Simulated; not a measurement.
# SnF4 (I4/mmm): band-edge transport data

Data:

```xyz
5
Lattice="-2.0446 2.0446 3.9490 2.0446 -2.0446 3.9490 2.0446 2.0446 -3.9490" Properties=species:S:1:pos:R:3 pbc="T T T"
Sn     0.0000     0.0000     0.0000
F      0.0000     0.0000     6.0081
F      0.0000     0.0000     1.8899
F      0.0000     2.0446     0.0000
F      2.0446     0.0000     0.0000
```

The numbers are results of PBEsol+D3BJ, rigid bands (plane waves, PAW, scalar-relativistic), not measurements. Cell: cell and atoms relaxed with PBEsol+d3bj.

```yaml
band_gap: 3.30 eV
electron conductivity mass (300 K, dilute): 0.56 (x), 0.56 (y), 0.70 (z) mₑ
hole conductivity mass (300 K, dilute): 3.1 (x), 3.1 (y), 7.2 (z) mₑ
effective density of states N_c (300 K): 1.2e19 cm⁻³
effective density of states N_v (300 K): 6.0e20 cm⁻³
density_of_states_mass_electrons: 0.62 mₑ
density_of_states_mass_holes: 8.3 mₑ
Seebeck coefficient, n-type 1e19 cm⁻³, 300 K: -234 μV/K
best n-type power factor at 300 K for τ = 10 fs (best axis; densities from 1e16 to 1e21 cm⁻³ tried, whether or not they can be reached): 3.4 μW/(cm·K²) at 3e19 cm⁻³
Seebeck coefficient, p-type 1e19 cm⁻³, 300 K: 568 μV/K
```

Rigid bands; masses and Seebeck coefficients take one relaxation time τ for all states and one kind of carrier; polarons and phonon drag are left out. Spin-orbit coupling is left out; where it splits the top of the valence band, N_v and the p-type Seebeck coefficient come out somewhat high without it. Geometry: cell and atoms relaxed with PBEsol+D3(BJ).

Formula and space group known from diffraction (Crystallography Open Database), not checked to be the room-temperature form: SnF4 (I4/mmm).
